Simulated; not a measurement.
Results of r²SCAN0 (plane waves, PAW) for SrZn₂As₂ (P-3m1, No. 164, 5 atoms in the cell; start mp-7770).

Numerical settings: plane-wave cutoff 520 eV, 6×6×4 k mesh (along the axes of the cell as run), Fermi–Dirac smearing 0.01 eV, scalar-relativistic PAW data made under PBE.

Cell (relaxed with PBEsol):

```
CELL_PARAMETERS angstrom
      4.18213     0.00000     0.00000
     -2.09107     3.62183     0.00000
      0.00000     0.00000     7.18519
ATOMIC_POSITIONS crystal
  Sr 0.00000 0.00000 0.00000
  Zn 0.66667 0.33333 0.37080
  Zn 0.33333 0.66667 0.62920
  As 0.66667 0.33333 0.72967
  As 0.33333 0.66667 0.27033
```

Task: What does this level give for the band gap?

Result: 
- band gap: 2.08 eV

Note: cell and atoms aren't relaxed at this level (largest force component 0.04 eV/Å, pressure 1.7 GPa).

Spin–orbit coupling is not included.

Cost on a shared machine: very roughly 9 core-minutes.

A start named mp-… is a Materials Project structure, which need not be a measured phase.
